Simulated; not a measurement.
GaP (F-43m), the program with PBEsol with spin-orbit coupling, rigid bands: Condition of this run: hydrostatic pressure 10 GPa (the target of the relaxation). band gap 1.23 eV, N_c = 4.29e19 cm⁻³ and N_v = 2.00e19 cm⁻³ at 300 K, conductivity masses of 0.343 mₑ (electrons) and 0.437 mₑ (holes). Take k_BT = 0.02585 eV.

Find the intrinsic carrier density and the intrinsic Fermi level.

n_i = √(N_c N_v) exp(−E_g/2k_BT) = 2.93e19 × exp(−23.79) = 1.4e9 cm⁻³. The level lies (k_BT/2) ln(N_v/N_c) = -10 meV from mid-gap (positive towards the conduction band). Each 0.1 eV added to the gap lowers n_i by a factor of 6.9.

A film of it is 3 nm thick. Estimate the confinement energies in an infinite well.

ħ²π²/(2m t²) = 0.376 eV·nm²/(m/mₑ × t²) gives 122 meV for electrons and 95.6 meV for holes, so the gap would widen to about 1.45 eV. Finite barriers and nonparabolic bands lower this, and with several valleys or bands the heaviest mass along the normal sets the lowest level, not this average.

What thermal injection velocity √(2k_BT/πm) limits a ballistic channel?

9.19e6 cm/s for electrons and 8.14e6 cm/s for holes, a ratio of √(m_h/m_e) = 1.13, for dilute carriers.

Rigid, parabolic bands with the computed gap; masses take one relaxation time for all states.
